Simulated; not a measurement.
## One system, several functionals: InP (zinc blende), {100} plane, cut in the gap of 1.49 Å between In and P layers, slip along 1/2<110> (one of the two unlike <110> directions of this polar plane)

Plane waves (420 eV; r2SCAN 500 eV), PAW. Every level runs on PBE's geometry and lattice, references too; where a level's own lattice differs, its energies carry a bias. One fault in a tilted cell, atoms relaxed along the normal alone, height held. The relaxation kept the symmetry of its start, so a lower minimum of less symmetry isn't excluded. Γ-centred 6×6×2 mesh, Fermi-Dirac smearing of 0.05 eV. Scalar-relativistic, no spin-orbit coupling.

| level | highest fault energy of the shifts 1/6, 1/3, 1/2 and 2/3 (J/m²) | pressure of the bulk reference at PBE's lattice (GPa) | cost of a single point against PBEsol's (rough) |
|---|---|---|---|
| LDA | [?] | -4.1 | 1 |
| PBEsol | [?] | [?] | 1 |
| PBE | 1.69 | 0.0 | like PBEsol |
| r2SCAN | 1.95 | -1.7 | 2 |

**Question.** Some entries are withheld; supply them.

**Answer.** 
- LDA, highest fault energy of the shifts 1/6, 1/3, 1/2 and 2/3 (J/m²): 1.77
- PBEsol, highest fault energy of the shifts 1/6, 1/3, 1/2 and 2/3 (J/m²): 1.71
- PBEsol, pressure of the bulk reference at PBE's lattice (GPa): -2.5
